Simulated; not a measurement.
Start from MgSe in the rock salt structure (space group Fm-3m, No. 225).

```
MgSe
1.0
    0.00000     2.72478     2.72478
    2.72478     0.00000     2.72478
    2.72478     2.72478     0.00000
Mg Se
1 1
Direct
  0.00000   0.00000   0.00000
  0.50000   0.50000   0.50000
```

Cartesian axes are those of the cell as printed.

Computed with DFT with PBEsol, PAW potentials and a 420 eV plane-wave cutoff, no spin-orbit coupling.

Now apply this change: the cell is compressed by 0.50 % along z with no lateral relaxation; the atoms relax in the strained cell.

Task: Predict the stress tensor and what it implies for the stiffness.

Result: Stress of the strained cell less that of the base (GPa, compression positive):
```
   0.17    0.00    0.00
   0.00    0.17    0.00
   0.00    0.00    0.65
```

Then −Δσ_ii/ε with ε = -0.0050 gives relaxed-ion elastic constants: C33 ≈ 130 GPa.

No phonon test of stability was made.
